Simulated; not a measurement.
Start of a relaxation of NiGe (0 1 0) on Si0.75Ge0.25, ordered (0 0 1), P on 1 of 2 substrate sites at each interface (film strained to the substrate, faces as cut), prepared with a machine-learned potential:

```
CELL_PARAMETERS angstrom
      5.53257     0.00000     0.03397
      0.00000     5.53278    -0.04333
     -1.21106    -2.06841    26.05440
ATOMIC_POSITIONS crystal
  Ge 0.03500 0.99842 0.19017
  Si 0.53727 0.49723 0.19049
  P  0.76665 0.16943 0.04111
  Si 0.24145 0.63712 0.02686
  Ge 0.50159 0.92688 0.08289
  Si 0.01322 0.44422 0.08627
  Si 0.28041 0.22649 0.13734
  Si 0.77579 0.71471 0.13747
  Ge 0.07988 0.09797 0.40239
  Si 0.58231 0.59645 0.40362
  Si 0.80091 0.28312 0.24363
  Si 0.30017 0.76915 0.24303
  Ge 0.55904 0.05017 0.29659
  Si 0.06063 0.55098 0.29641
  Si 0.32234 0.33297 0.34970
  Si 0.82060 0.81703 0.34966
  Si 0.84281 0.37248 0.45692
  Si 0.33414 0.86127 0.45556
  Ge 0.59370 0.13579 0.50888
  Si 0.10221 0.64336 0.50946
  P  0.40107 0.46440 0.55773
  Si 0.82716 0.87830 0.56271
  Ni 0.17989 0.16297 0.69419
  Ni 0.20468 0.49356 0.62757
  Ni 0.67752 0.62759 0.61744
  Ni 0.67871 0.02688 0.69139
  Ge 0.99634 0.74652 0.69182
  Ge 0.35289 0.91659 0.62763
  Ge 0.87415 0.23562 0.62568
  Ge 0.51064 0.43859 0.69498
  Ni 0.20989 0.23036 0.82919
  Ni 0.21546 0.56406 0.76115
  Ni 0.71831 0.69534 0.76177
  Ni 0.70830 0.09771 0.83191
  Ge 0.02887 0.81601 0.82948
  Ge 0.39697 0.97205 0.76243
  Ge 0.89385 0.27863 0.76151
  Ge 0.53182 0.51083 0.83072
  Ni 0.23759 0.30899 0.96562
  Ni 0.25550 0.63555 0.89820
  Ni 0.75286 0.76335 0.90049
  Ni 0.71872 0.16690 0.95866
  Ge 0.05636 0.91693 0.96995
  Ge 0.41152 0.03617 0.89822
  Ge 0.93479 0.35998 0.89607
  Ge 0.58180 0.57190 0.96806
```

Calculation: PBE (plane waves to 420 eV, PAW). No spin–orbit coupling; the runs are not spin-polarised. Its k-point mesh 5×5×1, Fermi–Dirac width 0.05 eV.

Held fixed: cell quantities a, b, gamma; free forces relaxed under 0.04 eV/Å.

Problem. What does it relax into, and how much energy is released?

Solution. The energy falls by 1.139 eV, and the end has space group P1.

```
CELL_PARAMETERS angstrom
      5.53149    -0.00185    -0.11446
     -0.00037     5.53214    -0.09457
     -1.90978    -2.30853    26.16073
ATOMIC_POSITIONS crystal
  Ge 0.96661 0.97841 0.19109
  Si 0.45854 0.47365 0.18901
  P  0.61819 0.17474 0.03330
  Si 0.16121 0.59532 0.02829
  Ge 0.41523 0.90825 0.08361
  Si 0.90339 0.42373 0.08406
  Si 0.18406 0.20033 0.13525
  Si 0.69450 0.69783 0.13890
  Ge 0.05297 0.08264 0.40124
  Si 0.56039 0.57982 0.40305
  Si 0.73434 0.25885 0.24300
  Si 0.23711 0.74491 0.24315
  Ge 0.50972 0.02709 0.29618
  Si 0.00953 0.52901 0.29604
  Si 0.28419 0.31179 0.34917
  Si 0.78263 0.79747 0.34908
  Si 0.83419 0.36038 0.45679
  Si 0.32600 0.85462 0.45341
  Ge 0.60521 0.12008 0.50890
  Si 0.11510 0.63405 0.50773
  P  0.39838 0.43668 0.55895
  Si 0.86075 0.86233 0.56432
  Ni 0.20660 0.18222 0.69936
  Ni 0.20909 0.51493 0.63004
  Ni 0.66994 0.63837 0.61814
  Ni 0.69717 0.05033 0.69237
  Ge 0.01795 0.76862 0.69188
  Ge 0.34532 0.94301 0.62520
  Ge 0.89827 0.23394 0.62751
  Ge 0.53019 0.46219 0.69436
  Ni 0.25849 0.24661 0.82982
  Ni 0.25121 0.58611 0.76225
  Ni 0.75729 0.71312 0.76262
  Ni 0.76593 0.11993 0.83013
  Ge 0.09049 0.83701 0.83014
  Ge 0.43589 0.99032 0.76310
  Ge 0.92578 0.30337 0.76216
  Ge 0.58041 0.52272 0.82945
  Ni 0.34646 0.31465 0.97417
  Ni 0.31835 0.65357 0.89989
  Ni 0.81026 0.77832 0.89305
  Ni 0.80644 0.18004 0.96238
  Ge 0.11838 0.90171 0.96504
  Ge 0.48627 0.06311 0.89794
  Ge 0.99802 0.37222 0.90062
  Ge 0.66932 0.61258 0.96689
```
